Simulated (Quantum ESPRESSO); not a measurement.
**Input and output of a self-consistent single point for HfMg₁₄Zn (P-6m2, 16 atoms in the cell) (Quantum ESPRESSO)**

Method: PBEsol, SSSP 1.1.2 efficiency (PBE) pseudopotentials (plane waves; Quantum ESPRESSO).

The input file:

```fortran
&CONTROL
   calculation = 'scf'
   prefix = 'run'
   outdir = './out'
   pseudo_dir = './'
   verbosity = 'high'
   tprnfor = .true.
   tstress = .true.
/
&SYSTEM
   ibrav = 4
   A = 6.36273011
   C = 10.08093000
   nat = 16
   ntyp = 3
   ecutwfc = 60
   ecutrho = 480
   occupations = 'smearing'
   smearing = 'methfessel-paxton'
   degauss = 0.019992
   input_dft = 'pbesol'
/
&ELECTRONS
   conv_thr = 1.0d-10
/
ATOMIC_SPECIES
Mg    24.3050  Mg.pbe-n-kjpaw_psl.0.3.0.UPF
Hf   178.4900  Hf-sp.oncvpsp.upf
Zn    65.3800  Zn_pbe_v1.uspp.F.UPF
ATOMIC_POSITIONS {angstrom}
Mg    4.76197856    2.74932960    0.00000000
Mg    3.18136505    0.01162670    0.00000000
Mg    1.60075155    2.74932960    0.00000000
Mg   -1.55952106    2.77313404    5.04046500
Mg    0.00000000    5.47430374    5.04046500
Mg    1.55952106    2.77313404    5.04046500
Mg   -1.63837119    4.61943799    2.49482856
Mg    1.63837119    4.61943799    7.58610144
Mg    0.00000000    1.78169585    2.49482856
Mg   -1.63837119    4.61943799    7.58610144
Mg    1.63837119    4.61943799    2.49482856
Mg    0.00000000    1.78169585    7.58610144
Mg    3.18136505    1.83676197    2.55692708
Mg    3.18136505    1.83676197    7.52400291
Hf    0.00000000    0.00000000    5.04046500
Zn    0.00000000    0.00000000    0.00000000
K_POINTS {automatic}
4 4 2  0 0 0
```

The program printed (abridged):

```
     file Mg.pbe-n-kjpaw_psl.0.3.0.UPF: wavefunction(s)  3S renormalized
     G-vector sticks info
     --------------------
     sticks:   dense  smooth     PW     G-vecs:    dense   smooth      PW
     Sum        4765    2395    649               423481   149883   21325

     bravais-lattice index     =            4
     lattice parameter (alat)  =      12.0238  a.u.
     unit-cell volume          =    2385.1453 (a.u.)^3
     number of atoms/cell      =           16
     number of atomic types    =            3
     number of electrons       =        60.00
     number of Kohn-Sham states=           36
     kinetic-energy cutoff     =      60.0000  Ry
     charge density cutoff     =     480.0000  Ry
     scf convergence threshold =      1.0E-10
     mixing beta               =       0.7000
     number of iterations used =            8  plain     mixing
     Exchange-correlation= PBESOL
                           (   1   4  10   8   0   0   0)

     crystal axes: (cart. coord. in units of alat)
               a(1) = (   1.000000   0.000000   0.000000 )
               a(2) = (  -0.500000   0.866025   0.000000 )
               a(3) = (   0.000000   0.000000   1.584372 )

     reciprocal axes: (cart. coord. in units 2 pi/alat)
               b(1) = (  1.000000  0.577350 -0.000000 )
               b(2) = (  0.000000  1.154701  0.000000 )
               b(3) = (  0.000000 -0.000000  0.631165 )

     ./Mg.pbe-n-kjpaw_psl.0.3.0.UPF
     Pseudo is Projector augmented-wave + core cor, Zval =  2.0
     Shape of augmentation charge: PSQ
     Using radial grid of 1129 points,  4 beta functions with:
     Q(r) pseudized with 0 coefficients

     ./Hf-sp.oncvpsp.upf
     Pseudo is Norm-conserving + core correction, Zval = 12.0
     Using radial grid of 1656 points,  8 beta functions with:

     ./Zn_pbe_v1.uspp.F.UPF
     Pseudo is Ultrasoft, Zval = 20.0
     Using radial grid of  943 points,  6 beta functions with:
   [... lines left out ...]
        14        Mg     tau(  14) = (  0.6666667  0.3333333  0.7463600  )
        15        Hf     tau(  15) = (  0.0000000  0.0000000  0.5000000  )
        16        Zn     tau(  16) = (  0.0000000  0.0000000  0.0000000  )

     number of k points=     8  Methfessel-Paxton smearing, width (Ry)=  0.0200
                       cart. coord. in units 2pi/alat
        k(    1) = (   0.0000000   0.0000000   0.0000000), wk =   0.0625000
        k(    2) = (   0.0000000   0.0000000  -0.3155825), wk =   0.0625000
        k(    3) = (   0.0000000   0.2886751   0.0000000), wk =   0.3750000
        k(    4) = (   0.0000000   0.2886751  -0.3155825), wk =   0.3750000
        k(    5) = (   0.0000000  -0.5773503   0.0000000), wk =   0.1875000
        k(    6) = (   0.0000000  -0.5773503  -0.3155825), wk =   0.1875000
        k(    7) = (   0.2500000   0.4330127   0.0000000), wk =   0.3750000
        k(    8) = (   0.2500000   0.4330127  -0.3155825), wk =   0.3750000

     Dense  grid:   423481 G-vectors     FFT dimensions: (  90,  90, 135)

     Smooth grid:   149883 G-vectors     FFT dimensions: (  60,  60,  96)

     Initial potential from superposition of free atoms

     starting charge      59.9851, renormalised to      60.0000
     Self-consistent Calculation

     iteration #  1     ecut=    60.00 Ry     beta= 0.70
     Davidson diagonalization with overlap

---- Real-time Memory Report at c_bands before calling an iterative solver
          1496 MiB given to the printing process from OS
           346 MiB allocation reported by mallinfo(arena+hblkhd)
------------------
     ethr =  1.00E-02,  avg # of iterations =  2.4

     total energy              =   -1031.61022216 Ry
     estimated scf accuracy    <       0.80517422 Ry

     iteration #  2     ecut=    60.00 Ry     beta= 0.70
     Davidson diagonalization with overlap

---- Real-time Memory Report at c_bands before calling an iterative solver
          1664 MiB given to the printing process from OS
           407 MiB allocation reported by mallinfo(arena+hblkhd)
------------------
     ethr =  1.34E-03,  avg # of iterations =  7.8

     total energy              =   -1030.61912739 Ry
     estimated scf accuracy    <      19.94679098 Ry

     iteration #  3     ecut=    60.00 Ry     beta= 0.70
   [... lines left out ...]
------------------
     ethr =  1.34E-03,  avg # of iterations =  7.4

     total energy              =   -1032.09527436 Ry
     estimated scf accuracy    <       0.83830211 Ry

   [... 11 blocks of this kind left out ...]

     iteration # 15     ecut=    60.00 Ry     beta= 0.70
     Davidson diagonalization with overlap

---- Real-time Memory Report at c_bands before calling an iterative solver
          1727 MiB given to the printing process from OS
           445 MiB allocation reported by mallinfo(arena+hblkhd)
------------------
     ethr =  8.86E-12,  avg # of iterations =  4.4

     total energy              =   -1032.19085270 Ry
     estimated scf accuracy    <          9.1E-10 Ry

     iteration # 16     ecut=    60.00 Ry     beta= 0.70
     Davidson diagonalization with overlap

---- Real-time Memory Report at c_bands before calling an iterative solver
          1727 MiB given to the printing process from OS
           445 MiB allocation reported by mallinfo(arena+hblkhd)
------------------
     ethr =  1.52E-12,  avg # of iterations =  7.2
     End of self-consistent calculation

          k = 0.0000 0.0000 0.0000 ( 18713 PWs)   bands (ev):

  -121.3456 -75.5162 -75.4986 -75.4986 -57.4832 -26.1711 -26.1222 -26.1222
    -2.4787  -2.3100  -2.2872  -2.2872  -2.2714  -2.2714  -1.0306  -0.8350
     1.9555   2.3396   2.3396   2.5126   2.5820   2.5820   2.9749   3.1953
     3.4374   3.4374   3.6185   3.7120   3.7619   3.7619   3.7815   3.7815
     4.0761   4.0761   4.2792   4.3058

     occupation numbers
     1.0000   1.0000   1.0000   1.0000   1.0000   1.0000   1.0000   1.0000
     1.0000   1.0000   1.0000   1.0000   1.0000   1.0000   1.0000   1.0000
     1.0000   1.0000   1.0000   1.0000   1.0000   1.0000   1.0000   1.0000
     1.0000   1.0000   1.0000   1.0000   1.0000   1.0000   1.0001   1.0001
     1.0080   1.0080   1.0353   1.0347

          k = 0.0000 0.0000-0.3156 ( 18694 PWs)   bands (ev):

  -121.3456 -75.5162 -75.4986 -75.4986 -57.4832 -26.1711 -26.1222 -26.1222
    -2.3098  -2.2872  -2.2872  -2.2713  -2.2713  -2.2052  -1.9527   0.8479
     0.8582   2.2545   2.5234   2.5234   2.6249   2.6249   2.6866   2.8212
     2.8911   2.9223   2.9223   3.2632   3.2632   4.3381   4.3381   5.0257
     5.0257   5.3904   5.4406   5.6701

     occupation numbers
     1.0000   1.0000   1.0000   1.0000   1.0000   1.0000   1.0000   1.0000
     1.0000   1.0000   1.0000   1.0000   1.0000   1.0000   1.0000   1.0000
     1.0000   1.0000   1.0000   1.0000   1.0000   1.0000   1.0000   1.0000
     1.0000   1.0000   1.0000   1.0000   1.0000   1.0286   1.0286  -0.0281
    -0.0281  -0.0002  -0.0001  -0.0000

   [... 6 blocks of this kind left out ...]

     the Fermi energy is     4.6204 ev

!    total energy              =   -1032.19085270 Ry
     estimated scf accuracy    <          1.1E-11 Ry
     smearing contrib. (-TS)   =      -0.00131157 Ry
     internal energy E=F+TS    =   -1032.18954113 Ry

     The total energy is F=E-TS. E is the sum of the following terms:
     one-electron contribution =    -644.15685746 Ry
     hartree contribution      =     333.80122025 Ry
     xc contribution           =     -92.04787359 Ry
     ewald contribution        =    -203.51275030 Ry
   [... lines left out ...]
     atom    4 type  1   force =     0.00097345    0.00056202   -0.00000000
     atom    5 type  1   force =     0.00000000   -0.00112404    0.00000000
     atom    6 type  1   force =    -0.00097345    0.00056202    0.00000000
     atom    7 type  1   force =    -0.00062464    0.00036064   -0.00113501
     atom    8 type  1   force =     0.00062464    0.00036064    0.00113501
     atom    9 type  1   force =     0.00000000   -0.00072127   -0.00113501
     atom   10 type  1   force =    -0.00062464    0.00036064    0.00113501
     atom   11 type  1   force =     0.00062464    0.00036064   -0.00113501
     atom   12 type  1   force =    -0.00000000   -0.00072127    0.00113501
     atom   13 type  1   force =    -0.00000000   -0.00000000    0.00271563
     atom   14 type  1   force =     0.00000000    0.00000000   -0.00271563
     atom   15 type  2   force =     0.00000000    0.00000000    0.00000000
     atom   16 type  3   force =     0.00000000    0.00000000    0.00000000

     Total force =     0.005718     Total SCF correction =     0.000001

          total   stress  (Ry/bohr**3)                   (kbar)     P=       -9.64
  -0.00006641   0.00000000  -0.00000000           -9.77        0.00       -0.00
   0.00000000  -0.00006641  -0.00000000            0.00       -9.77       -0.00
  -0.00000000  -0.00000000  -0.00006372           -0.00       -0.00       -9.37

   JOB DONE.
```

The run converged in 16 iterations. However, all 36 computed bands at Γ lie below the Fermi level, so further occupied states may be missing there. The energy, Fermi level, forces and stress should be checked with more bands (`nbnd`).

The starting cell comes from a database of computed structures (which also holds hypothetical and non-ambient phases and stackings), without a prior relaxation at this level.

Cost on one core of a shared machine: roughly 5 min.
